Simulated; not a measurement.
Consider KTaO$_{3}$ in the cubic perovskite structure (space group Pm-3m, No. 221).

```
CELL_PARAMETERS angstrom
      3.99013     0.00000     0.00000
      0.00000     3.99013     0.00000
      0.00000     0.00000     3.99013
ATOMIC_POSITIONS crystal
  K  0.00000 0.00000 0.00000
  Ta 0.50000 0.50000 0.50000
  O  0.00000 0.50000 0.50000
  O  0.50000 0.50000 0.00000
  O  0.50000 0.00000 0.50000
```

Cartesian axes are those of the cell as printed.

Method: r2SCAN (PAW; 500 eV plane waves; scalar-relativistic without spin-orbit coupling).

Perturbation: compressive biaxial strain of 1.65 % in the plane normal to [001], as in epitaxy on a mismatched substrate; the out-of-plane cell vector relaxes, while symmetry (P4/mmm) holds the atoms on their centrosymmetric sites, so that no polar distortion or octahedral tilt can appear.

Problem. Predict the new energy relative to the base and ratio −ε⊥/ε∥.

Solution. The energy rises by 12 meV/atom; the ratio −ε⊥/ε∥ amounts to 0.37.

No phonon test of stability was made.
